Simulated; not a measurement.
The reference is K in the bcc (W type) structure (space group Im-3m, No. 229; a = 5.288 Å; relaxed with 0.1 eV smearing). Axes: x, y, z lie along the cube axes.

Method: plane-wave PAW DFT at the PBE level (unnamed code 420 eV), without spin-orbit coupling.

One thing is altered: uniaxial strain ε_zz = +1.50 %, all other strain components held at zero; the atoms relax in the strained cell.

Question: What happens to the stress?

Answer: The stress (xx, yy, zz, yz, xz, xy; compression positive) comes out as (0.0, 0.0, -0.1, 0.0, 0.0, 0.0) GPa.

Whether these cells are dynamically stable was not tested.
